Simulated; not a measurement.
A structure of (C)4/(BN)4 zinc blende (110) superlattice on C off equilibrium:

```xyz
16
Lattice="2.5255 0.0000 0.0000 0.0000 3.5716 0.0000 0.0000 0.0000 10.2462" Properties=species:S:1:pos:R:3 pbc="T T T"
C      0.0000     0.0000     0.0000
C      1.2627     0.8929     0.0000
C      1.2627     1.7858     1.2627
C      0.0000     2.6787     1.2627
C      0.0000     0.0000     2.5255
C      1.2627     0.8929     2.5255
C      1.2627     1.7858     3.7882
C      0.0000     2.6787     3.7882
B      0.0000     0.0000     5.0690
N      1.2627     0.8929     5.0690
B      1.2627     1.7858     6.3678
N      0.0000     2.6787     6.3678
B      0.0000     0.0000     7.6666
N      1.2627     0.8929     7.6666
B      1.2627     1.7858     8.9654
N      0.0000     2.6787     8.9654
```

Calculation: PBE (plane waves to 420 eV, PAW). No spin–orbit coupling. Its k-point mesh 9×7×3, Fermi–Dirac width 0.01 eV.

Task: What forces act on the atoms (eV/Å, in the order given), and what is the pressure?

Result: 
```
atom     Fx      Fy      Fz
----  -----  ------  ------
C1    0.000  -0.113   0.154
C2    0.000  -1.152   0.381
C3    0.000  -0.091   0.218
C4    0.000  -0.292  -0.447
C5    0.000  -0.091  -0.218
C6    0.000  -0.292   0.447
C7    0.000  -0.113  -0.154
C8    0.000  -1.152  -0.381
B9    0.000   0.094   0.491
N10   0.000   1.193  -0.014
B11   0.000   0.089  -0.010
N12   0.000   0.272   0.482
B13   0.000   0.089   0.010
N14   0.000   0.272  -0.482
B15   0.000   0.094  -0.491
N16   0.000   1.193   0.014
```

Pressure: 5.53 GPa.
